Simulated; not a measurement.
Here is the system:

End structure of a constructed model of the (110) surface of bcc Nb, p(2x2) layer of Se, one a cell, on the site that continues the host's stacking (bottom of the slab: a bare face, its two planes held):

```
CELL_PARAMETERS angstrom
      5.73464     0.00000     0.00000
     -1.91155     5.40667     0.00000
      0.00000     0.00000    30.50000
ATOMIC_POSITIONS crystal
  Nb 0.25000 0.25000 0.26788
  Nb 0.25000 0.75000 0.26788
  Nb 0.75000 0.25000 0.26788
  Nb 0.75000 0.75000 0.26788
  Nb 0.50000 0.50000 0.34464
  Nb 0.50000 0.00000 0.34464
  Nb 0.00000 0.50000 0.34464
  Nb 0.00000 0.00000 0.34464
  Nb 0.75000 0.75000 0.42138
  Nb 0.75000 0.25000 0.42123
  Nb 0.25000 0.75000 0.42123
  Nb 0.25000 0.25000 0.42120
  Nb 0.99920 0.99920 0.49790
  Nb 0.99968 0.50032 0.49841
  Nb 0.50032 0.99968 0.49841
  Nb 0.50080 0.50080 0.49790
  Nb 0.25000 0.25000 0.57326
  Nb 0.25000 0.75000 0.57533
  Nb 0.75000 0.25000 0.57533
  Nb 0.75000 0.75000 0.57570
  Nb 0.48457 0.48457 0.64980
  Nb 0.50395 0.99605 0.64982
  Nb 0.99605 0.50395 0.64982
  Nb 0.01543 0.01543 0.64980
  Se 0.75000 0.75000 0.71138
```

Slab: 25 atoms, 14.2 Å thick at the start; k 7x7x1, smearing 0.1 eV, dipole-corrected; 8 atoms held, the rest relaxed; held to the start's symmetry, so lower structures may exist; no spin, no spin-orbit, no U. It is one candidate, not shown to be the stable structure of the face.

Predict the work function of the top face from PBE.

4.82 eV
